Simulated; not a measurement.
Model: Si(100) surface of dimers buckled in the p(2x2) pattern, one row of 4 dimers, 5 layers, bottom layer H-capped and fixed; cell 7.7 x 15.3 Å; about 6 Å thick over the host's atoms, 24 atoms held; the lower dihydride is canted and the layers over it are shifted sideways by a few tenths of an Å, alike in all states. Calculation: PBE-D3(BJ) (plane waves to 420 eV, PAW). k mesh 2 x 1 x 1. The slab states were run without spin polarisation. Slab thickness, cell and mesh are as stated and are not converged limits. All energies are electronic energies at 0 K, without vibrations. Each state was relaxed from one prepared geometry.

One CH3OH a cell is brought to Si(100) with buckled dimers. Relaxed result near the molecule:

```
atom    x (Å)  y (Å)   z (Å)
------  -----  -----  ------
Si(7)   4.672  6.314   6.375
Si(28)  9.250  8.303   7.908
Si(30)  3.901  8.318   7.350
C(a0)   5.934  7.841   9.451
O(a1)   4.549  8.241   9.179
H(a2)   6.567  8.522   8.875
H(a3)   3.908  7.694   9.681
H(a4)   6.121  7.966  10.522
H(a5)   6.092  6.804   9.128
```

Q: What is the adsorption energy against the free CH3OH and the slab before, and how much of it is dispersion?

A: -1.03 eV (negative: bound); the D3 term gives -0.26 eV of it. Bonds to the surface: Si(30)-O(a1) 1.94 Å.
